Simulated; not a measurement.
zinc blende HgSe, (111) cell, strained to MgSe (held in plane at the lattice of MgSe): strain -4.24 and -4.24 % in plane, +3.66 % along the normal after relaxing.

```yaml
crystal:
  lattice:
    - [4.23909, 0.00000, 0.00000]
    - [-2.11954, 3.67116, 0.00000]
    - [0.00000, 0.00000, 11.23961]
  atoms:
    - { symbol: Hg, position: [0.00000, 0.00000, 0.00644] }
    - { symbol: Se, position: [0.00000, 0.00000, 0.24356] }
    - { symbol: Hg, position: [0.33333, 0.66667, 0.33977] }
    - { symbol: Se, position: [0.33333, 0.66667, 0.57690] }
    - { symbol: Hg, position: [0.66667, 0.33333, 0.67310] }
    - { symbol: Se, position: [0.66667, 0.33333, 0.91023] }
```

Methods: PBE (plane waves to 420 eV, PAW); PBE with spin-orbit coupling (plane waves to 420 eV, PAW); HSE06 (plane waves to 420 eV, PAW); HSE06 with spin-orbit coupling (plane waves to 420 eV, PAW). Geometries and values that name no level are of the first. Values not marked SOC have no spin–orbit coupling. Its k-point mesh 9×9×3, Fermi–Dirac width 0.01 eV. HSE06 ran on meshes of its own (6×6×2); its edges and gaps are taken over the mesh and over extra points off it, mostly where PBE has its edges.

All levels ran on one geometry.

| level | mesh | gap (eV) |
|---|---|---|
| PBE | 9×9×3 | under 0.05 |
| HSE06 | 6×6×2 | ? |
| PBE+SOC | 9×9×3 | under 0.05 |
| HSE06+SOC | 6×6×2 | ? |

### Question
Fill in the missing entries.

### Answer

- HSE06, gap (eV): under 0.05
- HSE06+SOC, gap (eV): under 0.05
